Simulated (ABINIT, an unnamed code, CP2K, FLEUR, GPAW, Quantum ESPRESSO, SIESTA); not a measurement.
Code comparison for AlN (P1, 2 atoms in the cell)

Self-consistent single point, at a second geometry (atoms moved at random). First geometry:

```yaml
crystal:
  lattice:
    - [0.00000, 2.18399, 2.18399]
    - [2.18399, 0.00000, 2.18399]
    - [2.18399, 2.18399, 0.00000]
  atoms:
    - { symbol: Al, position: [0.00000, 0.00000, 0.00000] }
    - { symbol: N, position: [0.75000, 0.75000, 0.75000] }
```

Second geometry:
```yaml
crystal:
  lattice:
    - [0.00000, 2.18399, 2.18399]
    - [2.18399, 0.00000, 2.18399]
    - [2.18399, 2.18399, 0.00000]
  atoms:
    - { symbol: Al, position: [0.00634, 0.99495, 0.99711] }
    - { symbol: N, position: [0.74366, 0.75506, 0.75289] }
```

Shared settings, as the unnamed code writes them: kpoints.mp_grid.grid = 9 9 9; scf.occupations.method = fixed. Potentials and cutoffs stand in the table.

```tsv
code	model	ΔF from the first geometry (meV/atom)	pressure (GPa)	largest force (eV/Å)	gap on the mesh (eV)	cutoff
CP2K	PBE, GPW, DZVP-MOLOPT-SR-GTH basis, GTH-PBE potentials (GTH_POTENTIALS)	5.5	4.44	0.582	3.413	grid 400 Ry
SIESTA	GGA PBE, numerical atomic orbitals DZP, PseudoDojo PBE standard norm-conserving potentials (rewritten from UPF to PSML)	5.6	6.75	0.596	3.393	grid 350 Ry
unnamed code	PBE, default PAW files	5.4	4.55	0.575	3.414	default
FLEUR	PBE, all-electron FLAPW (FLEUR), scalar-relativistic valence	5.6	–	0.596	3.417	Kmax 4.5 1/bohr
Quantum ESPRESSO	PBE, GBRV 1.5 ultrasoft (PBE) pseudopotentials	5.5	5.53	0.582	3.400	40 Ry
GPAW	PBE, GPAW PAW datasets PBE (gpaw-data 1.0.1)	5.6	–	0.594	3.397	950 eV
ABINIT	PBE, PAW (JTH v2.0 PBE PAW)	5.6	5.49	0.588	3.390	26 Ha
```

A dash marks a value that a program does not give, or that is left out as unsure.

Gaps are read on the mesh.

The spread over the programs that give each value: ΔF from the first geometry within 0.2 meV/atom; pressure within 2.31 GPa; largest force within 0.021 eV/Å; gap on the mesh within 0.027 eV.

CP2K and SIESTA use small atom-centred bases, whose incompleteness enters pressures, forces and empty levels differently from a plane-wave cutoff. FLEUR treats all electrons, but the usual bases taken here (sphere radii, linearisation, local orbitals, empty states) were not tested for convergence, so the values are no reference for the others. The unnamed code's pressure is given at a fixed set of plane waves, as the other plane-wave codes print theirs; with its correction for the finite basis it is 5.05 GPa (the shift of 0.50 GPa shows how far the cutoff is from converged). The pressure of GPAW is left out: its cutoff lies under the one at which its stress was checked. In the pressure, CP2K (by 1.05) and SIESTA (by 1.26) lie more than 1 GPa from the median of the plane-wave programs.

The starting cell comes from a database of computed structures (which also holds hypothetical and non-ambient phases and stackings), without a prior relaxation at this level. For this run, on top of that: atoms moved at random.

Keys are those of the unnamed code.
